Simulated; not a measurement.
A 32-atom cell of Zr on the Cu site in fcc Cu, charge 0, off equilibrium (a step of a relaxation). Level of theory: PBE, PAW (plane waves to 420 eV). 6×6×6 shifted k-points, no spin polarisation. The relaxation began from host sites. No random moves were made, so the site's symmetry is held.

```
32
Lattice="7.260 0.000 0.000 0.000 7.260 0.000 0.000 0.000 7.260" Properties=species:S:1:pos:R:3 pbc="T T T"
Zr     0.000     0.000     0.000
Cu     0.000     1.842     1.842
Cu     1.842     0.000     1.842
Cu     1.842     1.842     0.000
Cu     0.000     0.000     3.630
Cu     0.000     1.842     5.418
Cu     1.842     0.000     5.418
Cu     1.822     1.822     3.630
Cu     0.000     3.630     0.000
Cu     0.000     5.418     1.842
Cu     1.822     3.630     1.822
Cu     1.842     5.418     0.000
Cu     0.000     3.630     3.630
Cu     0.000     5.418     5.418
Cu     1.822     3.630     5.438
Cu     1.822     5.438     3.630
Cu     3.630     0.000     0.000
Cu     3.630     1.822     1.822
Cu     5.418     0.000     1.842
Cu     5.418     1.842     0.000
Cu     3.630     0.000     3.630
Cu     3.630     1.822     5.438
Cu     5.418     0.000     5.418
Cu     5.438     1.822     3.630
Cu     3.630     3.630     0.000
Cu     3.630     5.438     1.822
Cu     5.438     3.630     1.822
Cu     5.418     5.418     0.000
Cu     3.630     3.630     3.630
Cu     3.630     5.438     5.438
Cu     5.438     3.630     5.438
Cu     5.438     5.438     3.630
```

### Question
Which atoms (counted from 1) feel the largest forces, and how much energy is released from this step to the end of the relaxation?

### Answer

```
atom     Fx     Fy     Fz  size (eV/Å)
----  -----  -----  -----  -----------
Cu2    0.00   0.30   0.30         0.42
Cu3    0.30   0.00   0.30         0.42
Cu4    0.30   0.30   0.00         0.42
Cu6    0.00   0.30  -0.30         0.42
Cu7    0.30   0.00  -0.30         0.42
Cu14   0.00  -0.30  -0.30         0.42
Cu12   0.30  -0.30   0.00         0.42
Cu10   0.00  -0.30   0.30         0.42
Cu28  -0.30  -0.30   0.00         0.42
Cu23  -0.30   0.00  -0.30         0.42
Cu19  -0.30   0.00   0.30         0.42
Cu20  -0.30   0.30   0.00         0.42
```
From this step on, relaxation lowers the energy by 0.10 eV (0.39 eV in all, counted from the host sites).
